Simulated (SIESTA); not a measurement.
A user runs SIESTA on NaNbO₃ (Pnma, 20 atoms in the cell) and asks whether the run is sound. The aim is a self-consistent single point with DFT, GGA PBE, numerical atomic orbitals DZP, PseudoDojo PBE standard norm-conserving potentials (rewritten from UPF to PSML).

Cell that was meant: a = 5.6115 Å, b = 7.9095 Å, c = 5.5628 Å, α = 90.00°, β = 90.00°, γ = 90.00°.

Part of the input:

```
PAO.BasisSize                DZP
PAO.EnergyShift              0.005 Ry
MeshCutoff                   350 Ry
OccupationFunction           FD
ElectronicTemperature        116.05 K

MaxSCFIterations             150
```

Output, abridged:

```
reinit: Reading from file input.fdf

reinit: System Name: NaNbO3
reinit: System Label: siesta

   [... lines left out ...]
Gamma-point calculation with interaction between periodic images
Gamma-point calculation with interaction between periodic images
Some features might not work optimally:
Some features might not work optimally:
e.g. DM initialization from atomic data
e.g. DM initialization from atomic data
new_DM -- step:     1
Initializing Density Matrix...

Attempting to read DM from file... Failed...
DM filled with atomic data:

InitMesh: MESH = 64 x 90 x 64 = 368640
InitMesh: Mesh cutoff (required, used) =   350.000   357.842 Ry

stepf: Fermi-Dirac step function
        iscf     Eharris(eV)        E_KS(eV)     FreeEng(eV)     dDmax    Ef(eV) dHmax(eV)
   scf:    1   -16892.201254   -17089.500872   -17089.500872  0.762933 -7.734711 16.760289
   scf:    2   -17194.422407   -17153.546637   -17153.546637  0.454587 -5.883978  6.953819
   scf:    3   -17158.198755   -17160.922042   -17160.922042  0.418236 -6.320949  1.638517
   scf:    4   -17158.987849   -17161.101587   -17161.101587  0.121230 -6.808569  2.010682
   scf:    5   -17161.390471   -17161.772255   -17161.772255  0.153904 -6.623237  0.677487
   [... lines left out ...]
   scf:    9   -17161.877211   -17161.872390   -17161.872390  0.010715 -6.383868  0.034181
   scf:   10   -17161.872740   -17161.872601   -17161.872601  0.001035 -6.389294  0.014332
   scf:   11   -17161.872653   -17161.872644   -17161.872644  0.000791 -6.393716  0.000106
   scf:   12   -17161.872644   -17161.872644   -17161.872644  0.000016 -6.393644  0.000206
   scf:   13   -17161.872644   -17161.872644   -17161.872644  0.000020 -6.393723  0.000045
   scf:   14   -17161.872644   -17161.872644   -17161.872644  0.000002 -6.393737  0.000001
SCF Convergence by DM+H criterion
max |DM_out - DM_in|         :     0.0000024989
max |H_out - H_in|      (eV) :     0.0000011666
SCF cycle converged after 14 iterations

Using DM_out to compute the final energy and forces

siesta: E_KS(eV) =           -17161.8726

siesta: E_KS - E_eggbox =    -17161.8726

siesta: Atomic forces (eV/Ang):
     1   -0.100181    0.000000   -0.082335
     2    0.100181   -0.000000    0.082335
     3    0.100181   -0.000000   -0.082335
   [... 17 lines left out ...]
   Tot    0.000000    0.000000   -0.000000
   Max    0.681771
   Res    0.329283    sqrt( Sum f_i^2 / 3N )
   Max    0.681771    constrained

Stress tensor Voigt[x,y,z,yz,xz,xy] (kbar):      -71.87      -12.16      -55.71        0.00       -0.00        0.00
   [... lines left out ...]
siesta: FreeEng =    -17161.872644
   [... lines left out ...]
siesta:     0.000000   -0.007591    0.000000
siesta:    -0.000000    0.000000   -0.034769

siesta: Cell volume =        246.902224 Ang**3

siesta: Pressure (static):
siesta:                Solid            Molecule  Units
siesta:           0.00031664          0.00049426  Ry/Bohr**3
siesta:           0.02907240          0.04538086  eV/Ang**3
siesta:          46.57911312         72.70815477  kBar
```

Is this run sound? If not, what is wrong?

The run is not sound. The fault is a single k-point for a small cell. The zone centre alone samples the bands of a small cell poorly; it suits large supercells. To fix it, use a k-point mesh or a larger supercell. The run converged in 14 iterations without an error; against the sound input the free energy rises by 405 meV/atom, the pressure goes from -0.42 to 4.66 GPa and the largest force goes from 0.086 to 0.832 eV/Å.

The sound input it was made from differs as follows (other fixes are possible):
```diff
+%block kgrid.MonkhorstPack
+    3   0   0  0.0
+    0   2   0  0.0
+    0   0   3  0.0
+%endblock kgrid.MonkhorstPack
```

With that input, the run converged in 14 iterations: free energy E − TS -17169.9645 eV; top of the valence band (on the code's own zero) -7.28 eV; gap on the k-point mesh 1.62 eV; pressure -0.42 GPa; largest force (vector length) 0.086 eV/Å (DFT, GGA PBE, numerical atomic orbitals DZP, PseudoDojo PBE standard norm-conserving potentials (rewritten from UPF to PSML)).

On the sound input: the starting cell comes from a database of computed structures (which also holds hypothetical and non-ambient phases and stackings), without a prior relaxation at this level. Values carry the incompleteness of an atom-centred basis.
